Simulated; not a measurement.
**Band gap of CsCl-type SrTe (model structure) at several levels of theory**

No measured value is used here.

| level (code) | value (eV) | cell (Å³/atom) |
|---|---|---|
| LDA | 0.20 | 31.17 |
| PBE | 0.49 | 34.09 |
| PBEsol | 0.31 | 32.33 |
| r²SCAN | 0.91 | 33.92 |
| HSE06 | 1.08 | 33.68 |
| PBE0 | 1.72 | 33.92 |

Computed values are for a static lattice. Spin–orbit coupling is included only where a level's name says +SOC; with heavier elements it mostly lowers gaps and can invert bands.  LDA, PBE, PBEsol, r²SCAN, HSE06, PBE0: the gap is read on the k mesh or supercell of the run alone and can be too large. HSE06, PBE0: hybrids on metals are sensitive to the k mesh and can open a false gap. Values are at the level's own relaxed cell; PBE0 at the r²SCAN cell. K meshes differ between the levels. The program's density-functional and Hartree–Fock values are scalar-relativistic unless marked +SOC, with PAW data made under PBE.

A model structure was made by putting elements into a prototype or built by hand; it is no filed structure, need not be a known phase, and can be a saddle point held by its symmetry.

The program is a quantum-chemistry and plane-wave code.
